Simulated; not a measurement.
The reference is Li2S in the anti-fluorite structure (space group Fm-3m, No. 225; a = 5.655 Å). Axes: x, y, z lie along the cube axes.

The values are results of PBEsol/PAW, spin-orbit coupling left out, not measurements.

Modification: an isotropic linear strain of −2.00 %; the atoms relax in the strained cell.

Predict the stress tensor and what it implies for the stiffness.

Stress of the strained cell less that of the base (GPa, compression positive):
```
   2.87    0.00    0.00
   0.00    2.87    0.00
   0.00    0.00    2.87
```

Then B = −ΔP/(ΔV/V₀) with ΔV/V₀ = -0.0588 gives secant stiffness values (nonlinear terms included at this strain): B ≈ 49 GPa.

As a check, the harmonic strain energy −½ V₀ Δσ:ε is 8.1 meV/atom; the computed energy rise is 7.6 meV/atom.

Whether these cells are dynamically stable was not tested.
